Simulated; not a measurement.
# SiGe (model structure, started from the CsCl type, Pm-3m, No. 221, 2 atoms in the cell): properties by level of theory

```json
[
 {"level (code)": "PBEsol", "lattice constant a (Å)": "3.205", "enthalpy of formation (eV/atom)": "0.412"},
 {"level (code)": "PBE-D3(BJ)", "lattice constant a (Å)": "[?]", "enthalpy of formation (eV/atom)": "0.427"},
 {"level (code)": "r²SCAN", "lattice constant a (Å)": "3.225", "enthalpy of formation (eV/atom)": "0.747"}
]
```

Fill in the missing entries.


- PBE-D3(BJ), lattice constant a (Å): 3.198

Caveats: a distance lies near a switch of the dispersion term, which can move the cell (PBE-D3(BJ)). The program's density-functional and Hartree–Fock values are scalar-relativistic unless marked +SOC, with PAW data made under PBE.

Static lattice: no zero-point or thermal effects.

A model structure was made by putting elements into a prototype or built by hand; it is no filed structure, need not be a known phase, and can be a saddle point held by its symmetry.
